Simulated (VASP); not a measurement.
# ZrS2: stress against strain

ZrS2 (1T layered, P-3m1, 24.874 Å³/atom and stress up to 0.20 GPa in the relaxed cell, c along z) under an equal strain ε along x and y, with z held. PBE in VASP (plane waves, PAW), 480 eV, 10×10×6 Γ-centred mesh, Gaussian smearing 0.05 eV; ions are relaxed, or left where forces stay under 0.02 eV/Å, within the symmetry of each cell. Against the start cell, which lies near the measured one, the relaxed cell differs by 10.5 % in volume and 8.9 % in c; the values below rest on it. Stress is positive for a compressed cell.

Here s stands for strain and y for stress xx.

| strain (%) | stress xx (GPa) |
|---|---|
| -1.50 | 2.18 |
| -1.00 | 1.40 |
| -0.50 | 0.65 |
| 0.00 | -0.09 |
| 0.50 | -0.76 |
| 1.00 | -1.42 |
| 1.50 | -2.04 |
| 3.00 | ? |

Question: Fit y against s with a straight line, and predict the withheld value at s = 3.00.

Answer: Means: s 0, y -0.011. About the means, the sum of products is -9.8550 and the sum of squares of s is 7.0000; the slope is their ratio. Least squares gives y = -0.011 - 1.4079·s. Residuals (row less fit): 0.079, 0.003, -0.043, -0.079, -0.045, -0.001, 0.083; standard error 0.068 (degrees of freedom: 5). The slope gives the elastic constants C11 + C12 = 141 ± 3 GPa (± standard error of the fit, which holds the terms cut off). At the withheld row, y = -0.011 - 1.4079 × 3.0 = -4.235 GPa. The calculation gives -3.81 GPa, 0.425 GPa above the prediction (7.1 % of the range of y, with the withheld value included). The row lies outside the fitted rows, so this is an extrapolation. From the scatter of the fitted rows alone, a prediction at this place has a standard error of 0.106 GPa, so the miss is 4.0 times that.

A polynomial of degree 2 through the 12 other runs of the series gives -3.74 there, so most of the miss is curvature that the fit leaves out. For ZrS2: without a dispersion term in the relaxation, distances and binding between the weakly bound layers, chains or molecules are unreliable, and so is what depends on them. Rows are the converged runs of the series near zero and its far end, less any whose ions stayed unrelaxed beside relaxed ones; series whose fitted rows scatter by over a few per cent of the range, as at a crossing or softening among them, aren't shown in this form. Most that stay on the fit to the last digits aren't either.
